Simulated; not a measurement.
Take TlI in the CsCl type structure (space group Pm-3m, No. 221; a model cell) as the base.

```
CELL_PARAMETERS angstrom
      4.28610     0.00000     0.00000
      0.00000     4.28610     0.00000
      0.00000     0.00000     4.28610
ATOMIC_POSITIONS crystal
  Tl 0.00000 0.00000 0.00000
  I  0.50000 0.50000 0.50000
```

Cartesian axes are those of the cell as printed.

Method: PBE, PAW, 420 eV (no spin-orbit coupling).

Before the change:

| Quantity | Value |
|---|---|
| Valley order | R along ⟨111⟩ 1.82 eV; X along ⟨100⟩ 1.97 eV; a point along ⟨110⟩, about 0.6 Å⁻¹ from Γ 3.20 eV |
| Pressure | -0.01 GPa |
| Smallest direct gap | 2.10 eV |

Perturbation: uniaxial strain ε_zz = −0.41 %, all other strain components held at zero, atoms relaxed at fixed cell.

Problem. What happens to the valley order, pressure and smallest direct gap?

Solution. The valley order (the lowest conduction-band minima on the path, energy above the VBM, named in the base's zone) becomes R along [111] 1.83 eV; X along [001] 1.99 eV; X along [010] 2.01 eV; a point along [110], about 0.6 Å⁻¹ from Γ 3.24 eV (base: R along ⟨111⟩ 1.82 eV; X along ⟨100⟩ 1.97 eV; a point along ⟨110⟩, about 0.6 Å⁻¹ from Γ 3.20 eV); the pressure (mean of the normal stresses, compression positive) increases by 0.07 GPa to 0.06 GPa; the smallest direct gap drops by 0.01 eV, from 2.10 eV to 2.09 eV.

Spin-orbit coupling, missing from the scalar runs, can matter with I and Tl. Whether these cells are dynamically stable was not tested.
